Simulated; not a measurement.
Related cells compared by their band gap.

Cell A: SiO2 (quartz, P3₁21), 9 atoms in the cell, k-point mesh 12×12×6 on the run's own vectors.
O₂Si is taken in the trigonal space group P3₁21 (No. 152), Pearson symbol hP9. Lattice parameters: a = b = 5.0203 Å, c = 5.5096 Å, α = β = 90.00°, γ = 120.00°. Si on 3a sees 4 O at 1.626–1.628 Å (tetrahedral). O on 6c is surrounded by 2 Si at 1.626–1.628 Å (bent). (Neighbours: up to the widest gap in distance over summed covalent radii, below 1.35, at either atom.)

Cell B: SiO2 (Pbcn), 12 atoms in the cell, k-point mesh 8×8×8 on the run's own vectors.
```
CELL_PARAMETERS angstrom
     -4.11468     0.00000     0.00000
      0.00000     0.00000    -4.52620
      0.00000    -5.08160     0.00000
ATOMIC_POSITIONS crystal
  Si 0.50000 0.25000 0.65192
  Si 0.50000 0.75000 0.34808
  Si 0.00000 0.75000 0.84808
  Si 0.00000 0.25000 0.15192
  O  0.73092 0.42011 0.38239
  O  0.26908 0.57989 0.61761
  O  0.76908 0.92011 0.11761
  O  0.23092 0.07989 0.88239
  O  0.23092 0.57989 0.11761
  O  0.76908 0.42011 0.88239
  O  0.26908 0.07989 0.38239
  O  0.73092 0.92011 0.61761
```

All numbers come from an electronic-structure code, plane waves with PAW, the program's default PAW set, cutoff 500 eV. The structures are at rest with PBE; other levels are single points on them. Neutral cells; Fermi-Dirac smearing of at most 0.05 eV in the solids, energies taken to zero width. The lattices are those relaxed with PBE, so at other levels the solids can be strained. No structure search was made; lower ones may exist. A dispersion term ran beside these levels; it doesn't touch the electrons. Gaps are highest filled to lowest empty Kohn-Sham level on the run's k-point mesh, states of defects and surfaces included; edges off the mesh make the true gap smaller, and under 0.08 eV counts as none; a gap is called direct where the least direct separation is within 0.02 eV of it.

Problem. What does r2SCAN give for the band gap of each cell (eV)?

Solution. 
```json
[
 {"cell": "A", "r2SCAN": "6.32 (indirect)"},
 {"cell": "B", "r2SCAN": "6.20 (direct)"}
]
```

With r2SCAN the value of A exceeds that of B by 0.12 eV.
